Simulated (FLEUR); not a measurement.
Input and output of a self-consistent single point for BP (F-43m, 2 atoms in the cell) (FLEUR)

Method of the run: PBEsol, all-electron FLAPW (FLEUR), scalar-relativistic valence run with FLEUR.

The input file:

Input of the input generator:

```
BP crystal
&input film=f /
0.0000000000 4.2822516792 4.2822516792
4.2822516792 0.0000000000 4.2822516792
4.2822516792 4.2822516792 0.0000000000
1.0
1.0 1.0 1.0

2
5 0.0000000000 0.0000000000 0.0000000000
15 0.2500000000 0.2500000000 0.2500000000

&comp jspins=1 /
&exco xctyp='PBEs' /
&kpt div1=7 div2=7 div3=7 /
&end /
```

```xml
<?xml version="1.0" encoding="UTF-8" standalone="no"?>
<fleurInput fleurInputVersion="0.39">
   <comment>
      BP crystal                                                                                          
   </comment>
   <calculationSetup>
      <cutoffs Kmax="4.4" Gmax="17.6" GmaxXC="17.6" numbands="0"/>
      <scfLoop itmax="80" minDistance="0.00001" maxIterBroyd="15" imix="Anderson" alpha="0.05" precondParam="0.0" spinf="2.0"/>
      <coreElectrons ctail="T" frcor="F" kcrel="0" coretail_lmax="0"/>
      <xcFunctional name="PBEs" relativisticCorrections="F"/>
      <magnetism jspins="1"/>
      <soc l_soc="F" theta="0.0" phi="0.0" spav="F"/>
      <expertModes spex="0" secvar="F"/>
      <geometryOptimization l_f="T" forcealpha="1.0" forcemix="BFGS" epsdisp="0.00001" epsforce="0.00001"/>
      <ldaU l_linMix="F" mixParam="0.05" spinf="1.0"/>
   </calculationSetup>
   <cell>
      <bzIntegration valenceElectrons="8.0" mode="hist" fermiSmearingEnergy="0.0001">
         <kPointListSelection listName="default-1"/>
         <!-- k-points included here -->
         <xi:include xmlns:xi="http://www.w3.org/2001/XInclude" href="kpts.xml"> </xi:include>
      </bzIntegration>
      <!-- symmetry operations included here -->
      <xi:include xmlns:xi="http://www.w3.org/2001/XInclude" href="sym.xml"> </xi:include>
      <bulkLattice scale="1.0">
         <bravaisMatrix>
            <row-1>    0.0000000000000000     4.2822516791999998     4.2822516791999998</row-1>
            <row-2>    4.2822516791999998     0.0000000000000000     4.2822516791999998</row-2>
            <row-3>    4.2822516791999998     4.2822516791999998     0.0000000000000000</row-3>
         </bravaisMatrix>
      </bulkLattice>
   </cell>
   <atomSpecies>
      <species name="Boron (B)" element="B" atomicNumber="5">
         <mtSphere radius="1.57" gridPoints="555" logIncrement="0.018"/>
         <atomicCutoffs lmax="6" lnonsphr="4"/>
         <electronConfig flipSpins="F">
            <coreConfig>(1s1/2)</coreConfig>
            <valenceConfig>(2s1/2) (2p1/2) (2p3/2)</valenceConfig>
            <stateOccupation state="(2p1/2)" spinUp="0.1666666666667" spinDown="0.1666666666667"/>
            <stateOccupation state="(2p3/2)" spinUp="0.3333333333333" spinDown="0.3333333333333"/>
         </electronConfig>
         <energyParameters s="2" p="2" d="3" f="4"/>
      </species>
      <species name="Phosphorous (P)" element="P" atomicNumber="15">
         <mtSphere radius="1.82" gridPoints="641" logIncrement="0.018"/>
         <atomicCutoffs lmax="8" lnonsphr="6"/>
         <electronConfig flipSpins="F">
            <coreConfig>(1s1/2) (2s1/2) (2p1/2) (2p3/2)</coreConfig>
            <valenceConfig>(3s1/2) (3p1/2) (3p3/2)</valenceConfig>
            <stateOccupation state="(3p1/2)" spinUp="0.5" spinDown="0.5"/>
            <stateOccupation state="(3p3/2)" spinUp="1.0" spinDown="1.0"/>
         </electronConfig>
         <energyParameters s="3" p="3" d="3" f="4"/>
      </species>
   </atomSpecies>
   <atomGroups>
      <atomGroup species="Boron (B)">
         <relPos label="                   1">.0000000000 .0000000000 .0000000000</relPos>
         <force calculate="T" relaxXYZ="TTT"/>
      </atomGroup>
      <atomGroup species="Phosphorous (P)">
         <relPos label="                   2">1.000/4.000 1.000/4.000 1.000/4.000</relPos>
         <force calculate="T" relaxXYZ="TTT"/>
      </atomGroup>
   </atomGroups>
   <output dos="F" band="F" slice="F">
      <checks vchk="F" cdinf="F"/>
      <bandDOS minEnergy="-.5*Htr" maxEnergy="0.5*Htr" sigma="0.015" storeEVData="T"/>
      <vacuumDOS vacdos="F" integ="F" star="F" nstars="0" locx1="0.0" locy1="0.0" locx2="0.0" locy2="0.0" nstm="0" tworkf="0.0"/>
      <unfoldingBand unfoldBand="F" supercellX="1" supercellY="1" supercellZ="1"/>
      <plotting iplot="0" polar="F">
         <plot TwoD="T" vec1="  1.0  0.0  0.0" vec2="  0.0  1.0  0.0" vec3="  0.0  0.0  1.0" zero="  0.0  0.0  0.0" file="plot"/>
      </plotting>
      <chargeDensitySlicing numkpt="0" minEigenval="0.0" maxEigenval="0.0" nnne="0" pallst="F"/>
      <specialOutput eonly="F"/>
      <magneticCircularDichroism mcd="F" energyLo="-10.0" energyUp="0.0"/>
   </output>
  <!-- We include the file relax.xml here to enable relaxations (see documentation) -->
  <xi:include xmlns:xi="http://www.w3.org/2001/XInclude" href="relax.xml"> <xi:fallback/> </xi:include>
</fleurInput>
```

Output (repeated stretches shortened):

```
      Welcome to FLEUR        (www.flapw.de)
      MaX-Release 8.1          (www.max-centre.eu)

 ========== k-point set info ==========
 Selected k-point list: default-1
 k-point list type: mesh
 7 x 7 x 7
 Number of k points: 30

 ------------Calculation Setup---------------------------
           1           2           3           5           6          10          15          30
 Number of basis functions:          233
 Iteration:     1   Distance:      15.37588393 me/bohr^3
 Iteration:     2   Distance:      14.19760276 me/bohr^3
 Iteration:     3   Distance:       5.69224671 me/bohr^3
 Iteration:     4   Distance:       2.12400407 me/bohr^3
 Iteration:     5   Distance:       0.93860558 me/bohr^3
 Iteration:     6   Distance:       0.15912847 me/bohr^3
   [... 2 lines left out ...]
 Iteration:     9   Distance:       0.01098825 me/bohr^3
 Iteration:    10   Distance:       0.00108544 me/bohr^3
 Iteration:    11   Distance:       0.00015987 me/bohr^3
 Iteration:    12   Distance:       0.00005585 me/bohr^3
 Iteration:    13   Distance:       0.00000390 me/bohr^3

 Run finished successfully
 Stop message:
   Structural relaxation: Done

[file out, last iteration]
             iter=     14
          p o t e n t i a l   g e n e r a t o r
[...]
          integral of pseudo charge density inside the slab=        0.000000   0.000000
     coulomb potential in the interstitial region:
          density-coulomb potential integrals
          total density-coulomb potenti     -531.5463591054
          density-effective potential integrals for spin  1
          total density-effective poten   -5.6623843961E+02
          charge density-energy density integrals
          total charge density-energy d   -2.6604137547E+01
 Updated energy parameters for spin:           1
  Atom    1 2s branch from -5.99 to  2.34 htr. ; e_l = -0.0982
  Atom    1 2p branch from -9.99 to  1.95 htr. ; e_l =  0.0657
  Atom    1 3d branch from -9.99 to  5.29 htr. ; e_l =  0.2715
  Atom    1 4f branch from -9.99 to  8.72 htr. ; e_l =  0.4316
  Atom    2 3s branch from -5.84 to  1.63 htr. ; e_l = -0.2356
  Atom    2 3p branch from -4.03 to  2.16 htr. ; e_l = -0.0433
  Atom    2 3d branch from -9.99 to  2.52 htr. ; e_l =  0.1505
  Atom    2 4f branch from -9.99 to  5.56 htr. ; e_l =  0.3152
[...]
 fermi energy and band-weighting factors:
at   0.00000   0.00000   0.42857   k-weight:    0.011662
    7 eigenvalues :
   -0.134163    0.013727    0.264688    0.264688    0.466432    0.500202    0.500202
   [... 2 blocks of this kind left out ...]

[...]
FERMIE:
          first approx. to ef    (T=0)  :   0.327650 htr   (energy of the highest occ. eigenvalue)
          number of occ. states  (T=0)  :        120
          first approx. to seigv (T=0)  :   0.701734 htr
          sum of weights of occ. states :   4.000000
          sum of semicore charge        :   0.000000 e
FERHIS:  Fermi-Energy by histogram:
          bandgap                     :   0.041540 htr
          charge neutrality (T=0)     :   0.000000    (zero if the highest occ. eigenvalue is "entirely" occupied)
          no eigenvalues within 8 tkb of ef reverts to the t=0 k method.
          number of occ. states       :       120
          sum of the valence weights  :    4.000000
          entropy         :   0.000000 *kb htr/K =   0.00000 htr/K
          sum of val. single particle energies:         0.7017339037 htr
 Direct bandgap for spin            1 :   0.12392685713251861       Htr
 at k-point           30  with k-vector    0.0000000000000000        0.0000000000000000        0.0000000000000000
          valence density: spin= 1
[...]
     l-like charge
     atom     s        p        d        f        total
 -->  1    0.50141  0.97369  0.02534  0.00220    1.50312
 -->  2    0.87190  1.33833  0.08653  0.00509    2.30290
          total charge for spin  1=    8.000000
          interst. charge =       4.193985
          mt charge=              1.503118    2.302897
          total charge  =    8.000000
          z=  5.     r(1)=  0.733019E-04     dx= 0.018000     m.t.index= 555
               n    l     j    energy       weight
               1.   0.   0.5   -5.9900      2.0000
          atom type    1  (spin 1)
          kinetic energy=  0.215509678749E+02     sum of the eigenvalues= -0.119799775777E+02
          0.00035007  electrons lost from core.
          z= 15.     r(1)=  0.180717E-04     dx= 0.018000     m.t.index= 641
               n    l     j    energy       weight
               1.   0.   0.5  -75.9026      2.0000
               2.   0.   0.5   -5.8453      2.0000
               2.   1.   0.5   -4.0574      2.0000
               2.   1.   1.5   -4.0238      4.0000
          atom type    2  (spin 1)
          kinetic energy=  0.333773060986E+03     sum of the eigenvalues= -0.187705947032E+03
          0.00290348  electrons lost from core.
          total charge for spin  1=   20.000000
          interst. charge =       4.197214
          mt charge=              3.502790   12.299995
          total charge  =   20.000000
          zc=    20.000000     qfix=    1.000000
     t o t a l  e n e r g y
          sum of eigenvalues =              -198.9841907061
          density-coulomb potential int     -531.5463591054
          density-effective potential i     -566.2384396124
          charge density-ex.-corr.energ      -26.6041375474
          el.-nucl. inter. diff. m.t.         27.1084128871
          Madelung term for atom type:        -2.6498171884
          el.-nucl. inter. diff. m.t.        400.0882494759
          Madelung term for atom type:       -11.3176297758
 ---->    total energy=                     -366.2871775209 htr
 ---->    (input%tkb*entropy) TS=              0.0000000000 htr
 ---->    free energy=                      -366.2871775209 htr
      extrapolation for T->0
 ---->    total electron energy=            -366.2871775209 htr
 ***** TOTAL FORCES ON ATOMS *****
 TOTAL FORCE FOR ATOM TYPE=  1  X=  0.000   Y=  0.000   Z=  0.000
                       FX_TOT= 0.000000 FY_TOT= 0.000000 FZ_TOT= 0.000000
 TOTAL FORCE FOR ATOM TYPE=  2  X=  2.141   Y=  2.141   Z=  2.141
                       FX_TOT= 0.000000 FY_TOT= 0.000000 FZ_TOT= 0.000000
 Structural relaxation: Done
```

The run converged in 13 iterations. FLEUR gives forces in its relaxation mode, with a further iteration, so its stop message speaks of a relaxation.

The starting cell comes from a database of computed structures (which also holds hypothetical and non-ambient phases and stackings), without a prior relaxation at this level. Values depend on the basis (sphere radii, cutoffs, local orbitals), which need not be converged.
